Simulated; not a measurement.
Thickness series in TiS2

Take TiS2 in the CdI2 type structure (space group P-3m1, No. 164; a = 3.361 Å, c = 5.522 Å; layered, stacked along the Cartesian z axis) as the base.

Free-standing slabs (3 atom(s) a layer) normal to the stacking axis with 15 Å of vacuum; in-plane cell relaxed.

Calculations: DFT with PBE-D3(BJ), PAW potentials and a 420 eV plane-wave cutoff, without spin-orbit coupling.

Slabs:
(a) 1 layer
(b) 2 layers
(c) 3 layers

About how thick is each slab, measured between its outermost nuclei?

(a) 1 layer (2.86 Å), (b) 2 layers (8.44 Å), (c) 3 layers (13.99 Å)

No phonon test of stability was made. The base started in P3m1 and relaxed to P-3m1 at this level. The final runs are not spin-polarised.
